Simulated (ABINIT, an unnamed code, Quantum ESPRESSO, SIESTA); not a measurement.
Code comparison for Cu3N (Pm-3m, 4 atoms in the cell)

Self-consistent single point.

```xyz
4
Lattice="3.7499 0.0000 0.0000 0.0000 3.7499 0.0000 0.0000 0.0000 3.7499" Properties=species:S:1:pos:R:3 pbc="T T T"
Cu     0.0000     0.0000     1.8749
Cu     1.8749     0.0000     0.0000
Cu     0.0000     1.8749     0.0000
N      0.0000     0.0000     0.0000
```

Shared settings, as the unnamed code writes them: kpoints.mp_grid.grid = 3 3 3; scf.occupations.method = fermi_dirac; scf.occupations.width = 0.01 Ry. Potentials and cutoffs stand in the table.

| code | model | pressure (GPa) | gap on the mesh (eV) | cutoff |
|---|---|---|---|---|
| unnamed code | PBE, PAW files | 7.53 | 1.785 | default |
| Quantum ESPRESSO | PBE, SSSP 1.1.2 efficiency (PBE) pseudopotentials | 6.92 | 1.826 | 50 Ry |
| ABINIT | PBE, PAW (JTH v2.0 PBE PAW) | 7.39 | 1.797 | 60 Ry |
| SIESTA | GGA PBE, numerical atomic orbitals DZP, PseudoDojo PBE standard norm-conserving potentials (rewritten from UPF to PSML) | 8.82 | 1.768 | grid 300 Ry |

Gaps are read on the mesh. Another mesh or the band path gives a smaller gap, so these values are not converged in the mesh.

The spread over the programs that give each value: pressure within 1.90 GPa; gap on the mesh within 0.058 eV.

SIESTA uses small atom-centred bases, whose incompleteness enters pressures, forces and empty levels differently from a plane-wave cutoff. The unnamed code's pressures include its correction for the finite basis, while the other plane-wave codes print theirs at a fixed set of plane waves. On the 6 6 6 mesh this correction raises the unnamed code's pressure from 7.82 to 8.08 GPa. In the pressure, SIESTA lies more than 1 GPa from the median of the plane-wave programs.

On the base mesh (6 6 6) the same programs gave: the unnamed code pressure 8.08 GPa; Quantum ESPRESSO pressure 7.37 GPa; ABINIT pressure 7.92 GPa; SIESTA pressure 9.32 GPa, gap on the mesh 0.174 eV.

The values differ from the base mesh's, so the mesh still matters here: the table compares the programs at equal settings.

The starting cell comes from a database of computed structures (which also holds hypothetical and non-ambient phases and stackings), without a prior relaxation at this level. Its lattice was rescaled by a random factor within 2.5 % of one.

Left out of this page: GPAW and Elk (not drawn, or without a comparable value); CP2K (on another mesh); FLEUR (with a known weakness of the program).

Keys are those of the unnamed code.
